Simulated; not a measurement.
A structure of Sc-slab on GaN-ML (a run towards one local minimum of the spacing) (the planes next to the gap being Ga/N below and Sc above; GaN-ML a predicted or substrate-bound sheet, here free; layers strained to one cell) off equilibrium:

```xyz
18
Lattice="5.5548 0.0000 0.0000 -2.7774 4.8106 0.0000 0.0000 0.0000 28.7500" Properties=species:S:1:pos:R:3 pbc="T T T"
Ga     0.9258     1.6035     9.5000
Ga     0.9258     4.8106     9.5000
Ga    -1.8516     3.2071     9.5000
N     -0.9258     4.8106     9.5000
N      1.8516     3.2071     9.5000
N     -0.9258     1.6035     9.5000
Sc     1.8516     3.2071    11.6000
Sc     4.6290     1.6035    11.6000
Sc    -0.9258     4.8106    11.6000
Sc     3.7032     0.0000    14.1500
Sc     3.7032     3.2071    14.1500
Sc     0.9258     1.6035    14.1500
Sc     1.8516     3.2071    16.7000
Sc     4.6290     1.6035    16.7000
Sc    -0.9258     4.8106    16.7000
Sc     3.7032     0.0000    19.2500
Sc     3.7032     3.2071    19.2500
Sc     0.9258     1.6035    19.2500
```

All values below come from PBE+D3(BJ) (plane waves to 420 eV, PAW). No spin–orbit coupling. Its k-point mesh 9×9×1, Fermi–Dirac width 0.05 eV. A dipole correction is on.

Problem. What forces act on the atoms (eV/Å, in the order given)?

Solution. 
```json
[
 {"atom": "Ga1", "Fx": "0.000", "Fy": "0.000", "Fz": "0.102"},
 {"atom": "Ga2", "Fx": "0.000", "Fy": "0.000", "Fz": "0.102"},
 {"atom": "Ga3", "Fx": "0.000", "Fy": "0.000", "Fz": "0.102"},
 {"atom": "N4", "Fx": "0.000", "Fy": "0.000", "Fz": "-1.477"},
 {"atom": "N5", "Fx": "0.000", "Fy": "0.000", "Fz": "-1.477"},
 {"atom": "N6", "Fx": "0.000", "Fy": "0.000", "Fz": "-1.477"},
 {"atom": "Sc7", "Fx": "0.000", "Fy": "0.000", "Fz": "1.066"},
 {"atom": "Sc8", "Fx": "0.000", "Fy": "0.000", "Fz": "1.066"},
 {"atom": "Sc9", "Fx": "0.000", "Fy": "0.000", "Fz": "1.066"},
 {"atom": "Sc10", "Fx": "0.000", "Fy": "0.000", "Fz": "0.169"},
 {"atom": "Sc11", "Fx": "0.000", "Fy": "0.000", "Fz": "0.169"},
 {"atom": "Sc12", "Fx": "0.000", "Fy": "0.000", "Fz": "0.169"},
 {"atom": "Sc13", "Fx": "0.000", "Fy": "0.000", "Fz": "0.176"},
 {"atom": "Sc14", "Fx": "0.000", "Fy": "0.000", "Fz": "0.176"},
 {"atom": "Sc15", "Fx": "0.000", "Fy": "0.000", "Fz": "0.176"},
 {"atom": "Sc16", "Fx": "0.000", "Fy": "0.000", "Fz": "-0.037"},
 {"atom": "Sc17", "Fx": "0.000", "Fy": "0.000", "Fz": "-0.037"},
 {"atom": "Sc18", "Fx": "0.000", "Fy": "0.000", "Fz": "-0.037"}
]
```
